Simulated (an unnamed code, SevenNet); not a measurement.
For TaN (P-62m, No. 189), the machine-learned potential SevenNet-l3i5 (trained on PBE and PBE+U data) gives:

```
Item                              Value
------------------------------  -------
equilibrium lattice constant a  5.236 Å
lattice parameter c             2.925 Å
```

Task: What does HSE06 (plane waves, PAW; the unnamed code) give for the same quantities?

Result: 
- lattice constant a: 5.188 Å (falls by 0.9 %)
- lattice parameter c: 2.898 Å (drops by 0.9 %)

Changes are worked out from the printed values.

Unless a cell is named, each level is at its own relaxed cell (SevenNet-l3i5 11.57, HSE06 11.26 Å³/atom).

Levels without +SOC leave out spin–orbit coupling, which shifts energies and cells of such heavy elements.

The unnamed code's density-functional and Hartree–Fock values are scalar-relativistic unless marked +SOC, with PAW data made under PBE.
